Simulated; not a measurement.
Take SiC in the zinc blende structure (space group F-43m, No. 216) as the base.

```
SiC
1.0
    0.00000     2.18988     2.18988
    2.18988     0.00000     2.18988
    2.18988     2.18988     0.00000
C Si
1 1
Cartesian
  3.28482   3.28482   3.28482
  0.00000   0.00000   0.00000
```

Cartesian axes are those of the cell as printed.

The values are results of DFT with PBE, PAW potentials and a 420 eV plane-wave cutoff, no SOC, not measurements.

Base values:

The band gap comes out as 1.37 eV and the shortest interatomic distance comes out as 189.6 pm. The smallest direct gap is 4.53 eV.

Now apply this change: a free-standing slab of 2 layers (4 atoms, 2 a layer) is cut normal to [110], with 15 Å of vacuum and the in-plane cell held at bulk.

### Question
Predict the new band gap, gap character, shortest interatomic distance, excess energy per area of both faces and smallest direct gap.

### Answer
The band gap grows by 0.87 eV (1.37 eV → 2.24 eV); the gap character is indirect, k = (0.182, 3/8, 0) in the run's primitive reciprocal basis → Γ–X (85 % along); the shortest interatomic distance drops by 13.46 pm (189.6 pm → 176.2 pm); the excess energy per area of both faces (slab less bulk energy over the cell's area: twice a surface energy) is 4.04 J/m²; the smallest direct gap shrinks by 1.99 eV (4.53 eV → 2.54 eV).

Slab and bulk use different k-meshes, which limits the precision of the excess energy. No phonon test of stability was made. k-point labels follow each cell's own Brillouin zone.
